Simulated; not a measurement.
Gap of cubic perovskite LaGaO3, (001) cell, strained to SrVO3 (LaGaO3 held in this type, which need not be the stable form; untilted and non-polar, as the cell's symmetry holds it, where a distortion can lie lower; held in plane at the lattice of SrVO3), on one geometry relaxed at PBE.

Methods: r2SCAN (plane waves to 500 eV, PAW); HSE06 (plane waves to 420 eV, PAW). Geometries and values that name no level are of the first. Scalar-relativistic, without spin–orbit coupling. Its k-point mesh 8×8×8, Fermi–Dirac width 0.01 eV. HSE06 ran on meshes of its own (5×5×5); its edges and gaps are taken over the mesh and over extra points off it, mostly where PBE has its edges.

```tsv
level	gap (eV)
r2SCAN	(withheld)
HSE06	4.42
```

**Question.** Some entries are withheld; supply them.

**Answer.** 
- r2SCAN, gap (eV): 3.59
